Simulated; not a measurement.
## A short convergence ladder for La (Fm-3m, 1 atom in the cell)

```xyz
1
Lattice="0.0000 2.6693 2.6693 2.6693 0.0000 2.6693 2.6693 2.6693 0.0000" Properties=species:S:1:pos:R:3 pbc="T T T"
La     0.0000     0.0000     0.0000
```

Base method: LDA (PW92), default PAW files made with PBE (plane waves).

Base settings: basis.ecutwfc = 30.9 Ry; kpoints.mp_grid.grid = 11 11 11; hamiltonian.xc = lda; hamiltonian.pseudopotentials = {kind: paw} (the program's default PAW files); scf.occupations.method = fermi_dirac; scf.occupations.width = 0.0073 Ry.

Core times come from one kind of shared machine, to one figure; runs under 30 s give none.

**The q mesh of the phonons**

In this ladder: kpoints.mp_grid.grid = 12 12 12; phonons.method = dfpt.

Only quantities that move along the ladder and can be compared are tabulated.

Thermal sums run over frequencies interpolated from this q mesh.

```tsv
phonons.qmesh	zero-point energy (meV/atom)	vibrational free energy at 300 K (meV/atom)	core time / last (rough)
2 2 2	9.31	-114.66	0.05
3 3 3	9.81	-108.33	0.1
4 4 4	9.80	-108.23	0.3
6 6 6	9.79	-108.48	1
```

Coarsest phonons.qmesh that holds the zero-point energy within 0.2 meV/atom of the last step, with all finer ones: 3 3 3, at about 0.1 of the last step's time; the step before is off by 0.48 meV/atom.

Coarsest phonons.qmesh that holds the vibrational free energy at 300 K within 1 meV/atom of the last step, with all finer ones: 3 3 3, at about 0.1 of the last step's time; the step before is off by 6.2 meV/atom.

On the base run: the starting cell comes from a database of computed structures (which also holds hypothetical and non-ambient phases and stackings), without a prior relaxation at this level. Its lattice was rescaled by up to half a per cent. In the base run, with a pressure of about -4 GPa the cell is away from its equilibrium volume at this level.

Keys are those of the program.
